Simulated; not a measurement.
The reference is CdS in the zinc blende structure (space group F-43m, No. 216; a = 5.927 Å). Axes: x, y, z lie along the cube axes.

Calculations: PBE (PAW; 420 eV plane waves; no spin-orbit coupling).

Strains are applied to the cell and any free atomic positions relax.

One change was made to it. Results:

The electron mass becomes 0.11 mₑ (at Γ) (base: 0.12 mₑ (at Γ)); the energy goes up by 2.1 meV/atom; the band gap drops by 0.06 eV to 0.98 eV.

Question: Which change produced these results?
(A) uniaxial strain ε_zz = −2.50 %
(B) uniaxial strain ε_zz = +3.00 %
(C) uniaxial strain ε_zz = +2.00 %

Answer: C, uniaxial strain ε_zz = +2.00 %. For comparison, the energy relative to the base in the other runs: uniaxial strain ε_zz = −2.50 % gives +3.4 meV/atom; uniaxial strain ε_zz = +3.00 % gives +4.8 meV/atom.

Effective masses come from finite differences of ±0.01 Å⁻¹. Stability against distortions was not tested.
